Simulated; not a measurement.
**HgSe: biaxial strain −1.25 %, plane normal [111], relaxed out of plane**

The reference is HgSe in the zinc blende structure (space group F-43m, No. 216; a = 6.2600 Å). Axes: x, y, z lie along the cube axes.

One thing is altered: compressive biaxial strain of 1.25 % in the plane normal to [111], as in epitaxy on a mismatched substrate; the out-of-plane cell vector and the atoms relax.

Computed with PBE/PAW, no spin-orbit coupling. Settings: 13×13×13 k-points, 0.05 eV Fermi–Dirac smearing.

The volume per atom decreases by 0.456 Å³ (30.66 Å³ → 30.21 Å³) and the space group changes from F-43m (No. 216) to R3m (No. 160). The energy rises by 2.3 meV/atom and the pressure (mean of the normal stresses, compression positive) goes from zero to 0.6 GPa. The band gap remains zero and the out-of-plane strain comes out as +1.02 % (rough). The mean in-plane stress (compression positive) amounts to +1.0 GPa (rough).

Without a gap, meshes like the base's 13×13×13 leave anisotropic stresses uncertain by several tenths of a GPa, and small strain energies with them. Spin-orbit coupling, missing from the scalar runs, can matter with Hg. Whether these cells are dynamically stable was not tested. All final runs are without spin polarisation. A zero or small gap of HgSe can be the functional's error rather than a property of the material.
